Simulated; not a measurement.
Start of a relaxation of an H-capped Si nanowire along [110], 6 atoms a period besides the caps:

```yaml
crystal:
  lattice:
    - [17.50000, 0.00000, 0.00000]
    - [0.00000, 17.00000, 0.00000]
    - [0.00000, 0.00000, 3.86787]
  atoms:
    - { symbol: Si, position: [0.38949, 0.45978, 0.00000] }
    - { symbol: Si, position: [0.38949, 0.54022, 0.50000] }
    - { symbol: Si, position: [0.50000, 0.37934, 0.00000] }
    - { symbol: Si, position: [0.50000, 0.62066, 0.50000] }
    - { symbol: Si, position: [0.61051, 0.45978, 0.00000] }
    - { symbol: Si, position: [0.61051, 0.54022, 0.50000] }
    - { symbol: H, position: [0.32184, 0.41053, 0.00000] }
    - { symbol: H, position: [0.32184, 0.58947, 0.50000] }
    - { symbol: H, position: [0.50000, 0.33009, 0.69391] }
    - { symbol: H, position: [0.50000, 0.33009, 0.30609] }
    - { symbol: H, position: [0.50000, 0.66991, 0.19391] }
    - { symbol: H, position: [0.50000, 0.66991, 0.80609] }
    - { symbol: H, position: [0.67816, 0.41053, 0.00000] }
    - { symbol: H, position: [0.67816, 0.58947, 0.50000] }
```

The numbers are results of PBE (plane waves to 420 eV, PAW), not measurements. Mesh 1×1×8. No spin polarisation. Isolated but for its images some 11 Å away. An idealised model, cut from the bulk lattice. Fermi–Dirac width 0.02 eV. Atoms and the period are free.

Q: What does it relax into, and how much energy is released?

A: The free energy falls by 0.372 eV a period.

```yaml
crystal:
  lattice:
    - [17.50000, 0.00000, 0.00000]
    - [0.00000, 17.00000, 0.00000]
    - [0.00000, 0.00000, 4.07256]
  atoms:
    - { symbol: Si, position: [0.38972, 0.46232, 0.00000] }
    - { symbol: Si, position: [0.38972, 0.53768, 0.50000] }
    - { symbol: Si, position: [0.50000, 0.38276, 0.00000] }
    - { symbol: Si, position: [0.50000, 0.61724, 0.50000] }
    - { symbol: Si, position: [0.61028, 0.46232, 0.00000] }
    - { symbol: Si, position: [0.61028, 0.53768, 0.50000] }
    - { symbol: H, position: [0.32043, 0.41003, 0.00000] }
    - { symbol: H, position: [0.32043, 0.58997, 0.50000] }
    - { symbol: H, position: [0.50000, 0.32937, 0.71102] }
    - { symbol: H, position: [0.50000, 0.32937, 0.28898] }
    - { symbol: H, position: [0.50000, 0.67063, 0.21102] }
    - { symbol: H, position: [0.50000, 0.67063, 0.78898] }
    - { symbol: H, position: [0.67957, 0.41003, 0.00000] }
    - { symbol: H, position: [0.67957, 0.58997, 0.50000] }
```
